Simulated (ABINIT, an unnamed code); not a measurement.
An ABINIT input for a self-consistent single point of ZrVCr (Imma, 6 atoms in the cell) (DFT, PBEsol, plane waves, PAW (JTH v2.0 PBE PAW, files made for PBE)):

```
# ZrVCr, JTH v2.0 PBE PAW
pp_dirpath "./"
pseudos "Zr.GGA_PBE-JTH.xml, V.GGA_PBE-JTH.xml, Cr.GGA_PBE-JTH.xml"
acell 3*1.0
rprim
        -4.7290849803    5.0498263057    6.8971224097
         4.7290849803   -5.0498263057    6.8971224097
         4.7290849803    5.0498263057   -6.8971224097
natom 6
ntypat 3
znucl 40 23 24
typat 1 1 2 2 3 3
xcart
         4.7290849803   -2.5249131529    5.2070515344
         0.0000000000    7.5747394586    1.6900708753
        -0.0000000000    0.0000000000    6.8971224097
         4.7290849803    0.0000000000    0.0000000000
         2.3645424902    2.5249131529    3.4485612048
        -2.3645424902    2.5249131529    3.4485612048
ecut 60 Ry
pawecutdg 120 Ry
pawxcdev 0
ixc -116133
occopt 7
tsmear 0.00367493
nband 49
kptopt 1
ngkpt 5 5 5
nshiftk 1
shiftk 0 0 0
nstep 60
toldfe 1.0e-09
prtwf 0
prtden 0
prtvol 1
enunit 2
```

Question: Translate this input to the unnamed code.

Answer: This is the input that was run; spellings and numerical settings could be chosen otherwise.

Unnamed-code input:
```yaml
# ZrVCr
crystal:
  lattice:
    - [-2.502524, 2.672253, 3.649800]
    - [2.502524, -2.672253, 3.649800]
    - [2.502524, 2.672253, -3.649800]
  atoms:
    - { symbol: Zr, position_ang: [2.502524, -1.336127, 2.755453] }
    - { symbol: Zr, position_ang: [0.000000, 4.008380, 0.894347] }
    - { symbol: V, position_ang: [0.000000, 0.000000, 3.649800] }
    - { symbol: V, position_ang: [2.502524, 0.000000, 0.000000] }
    - { symbol: Cr, position_ang: [1.251262, 1.336126, 1.824900] }
    - { symbol: Cr, position_ang: [-1.251262, 1.336126, 1.824900] }
kpoints:
  mp_grid: { grid: [5, 5, 5] }
hamiltonian:
  xc: pbesol
  pseudopotentials: { paw: { folder: ./paw }, kind: paw }
scf:
  occupations: { method: gaussian, width: 0.1 }
output:
  forces: true
  eigenvalues: true
  stress: true
```

Basis settings and potentials, where a program has them, do not carry over. This input uses DFT, PBEsol, plane waves, PAW files made with PBE. Both were run: pressure -9.73 GPa in ABINIT and -9.77 in the unnamed code; largest force 0.012 eV/Å in ABINIT and 0.010 in the unnamed code. The unnamed code's pressure is the one without its finite-basis correction.

On the unnamed code: the starting cell comes from a database of computed structures (which also holds hypothetical and non-ambient phases and stackings), without a prior relaxation at this level. Its lattice was rescaled by a random factor within 2.5 % of one. Spin polarisation is off. With a pressure of about -10 GPa the cell is away from its equilibrium volume at this level.

On ABINIT: the starting cell comes from a database of computed structures (which also holds hypothetical and non-ambient phases and stackings), without a prior relaxation at this level. Its lattice was rescaled by a random factor within 2.5 % of one. Spin polarisation is off. The potentials were made for another functional than the one used. With a pressure of about -10 GPa the cell is away from its equilibrium volume at this level.
